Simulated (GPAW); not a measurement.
**One base run on TlI (Cmcm, 4 atoms in the cell) and variants with some settings moved**

TlI has the orthorhombic space group Cmcm (No. 63), Pearson symbol oS8. Lattice parameters: a = 4.582 Å, b = 12.920 Å, c = 5.251 Å, α = 90.00°, β = 90.00°, γ = 90.00°. Tl on 4c has 5 I at 3.342–3.500 Å (square pyramidal). I on 4c is coordinated by 5 Tl at 3.342–3.500 Å (square pyramidal). (Neighbours: up to the widest gap in distance over summed covalent radii, below 1.35, at either atom; cation-cation and far metal-metal contacts left out.)
(The calculation used a cell of 4 atoms; values per cell refer to that cell.)

Base run A: GPAW with PBEsol, GPAW PAW datasets PBEsol (made by gpaw-setup), self-consistent single point.

Its settings: mode = pw; ecut = 600 eV; xc = PBEsol; kpts = 4 4 3; mesh shift (steps) = 0 0 0; occupations.name = methfessel-paxton; occupations.width = 0.136 eV; occupations.order = 0; nbands = -8; symmetry.symmorphic = false; symmetry.tolerance = 0.0005; maxiter = 120.

The starting cell comes from a database of published, mostly measured structures (it also holds non-ambient and calculated ones), without a prior relaxation at this level. Spin-orbit coupling is off.

ΔF is the free energy per atom less that of run A. A dash stands where there is no value to compare (another energy zero or no entropy term, no result, no spin, no clean gap, or a mesh too coarse for one). The largest force is only loosely converged at the default SCF thresholds: runs A, H and J, which differ in nothing physical, give 0.039 to 0.047 eV/Å, and the tightly converged run D gives 0.041 eV/Å. Absolute energies have different zeros for different potentials, functionals, Hubbard and dispersion terms and are not compared across them.

Runs:
- B: nbands: -8 → -4; convergence.bands: default → -2; dispersion: default → d3bj_atm [PBEsol-D3(BJ)+ATM]
- C: 1 x 2 x 1 supercell, mesh divided to match; kpts: 4 4 3 → 4 2 3; nbands: -8 → -12
- D: nbands: -8 → -4; convergence.energy: default → 3e-14 eV/electron; convergence.density: default → 9e-09 e/electron; convergence.eigenstates: default → 3e-18; convergence.bands: default → -2
- E: kpts: 4 4 3 → 3 3 2; kpts_shift: 0 0 0 → 0.5 0.5 0.5; nbands: -8 → -4; convergence.bands: default → -2
- F: kpts: 4 4 3 → 7 7 6; nbands: -8 → -4; convergence.bands: default → -2
- G: occupations.width: 0.136 eV → 0.5 eV; nbands: -8 → -4; convergence.bands: default → -2
- H: nbands: -8 → -4; convergence.bands: default → -2; mixer.beta: default → 0.05; mixer.weight: default → 100
- I: mode: pw → lcao; ecut: 600 eV → default; nbands: -8 → default; h: default → 0.18 Å; basis: default → szp(dzp) [PBEsol, LCAO szp(dzp)]
- J: nbands: -8 → -4; symmetry.symmorphic: false → default; convergence.bands: default → -2
- K: nbands: -8 → -4; dedecut: default → estimate; convergence.bands: default → -2

| run | ΔF (meV/atom) | pressure (GPa) | largest force (eV/Å) | gap on the mesh (eV) | k-points | valence electrons |
|---|---|---|---|---|---|---|
| A | 0.00 | -0.88 | 0.047 | – | 14 | 40 |
| B | – | -2.00 | 0.038 | 2.112 | 14 | 40 |
| C | 0.00 | -0.88 | 0.046 | – | 14 | 80 |
| D | 0.00 | -0.88 | 0.041 | 2.113 | 14 | 40 |
| E | -12.3 | -1.03 | 0.039 | 2.834 | 4 | 40 |
| F | 0.08 | -0.88 | 0.026 | 2.024 | 64 | 40 |
| G | -0.01 | -0.88 | 0.041 | 2.112 | 14 | 40 |
| H | 0.00 | -0.88 | 0.039 | 2.112 | 14 | 40 |
| I | 486.7 | – | 0.037 | 2.197 | 14 | 40 |
| J | 0.00 | -0.88 | 0.039 | 2.112 | 17 | 40 |
| K | 0.00 | -0.66 | 0.039 | 2.112 | 14 | 40 |

Run B against A: The pressure goes from -0.88 to -2.00 GPa. The change in the largest force is within the SCF scatter.

Run K against A: The free energy is nearly the same (within 1 meV/atom), and the pressure goes from -0.88 to -0.66 GPa. The change in the largest force is SCF scatter.

Run F against A: The free energy stays essentially unchanged (within 1 meV/atom), the pressure stays at -0.88 GPa and the largest force goes from 0.047 to 0.026 eV/Å, part of which may be SCF scatter.
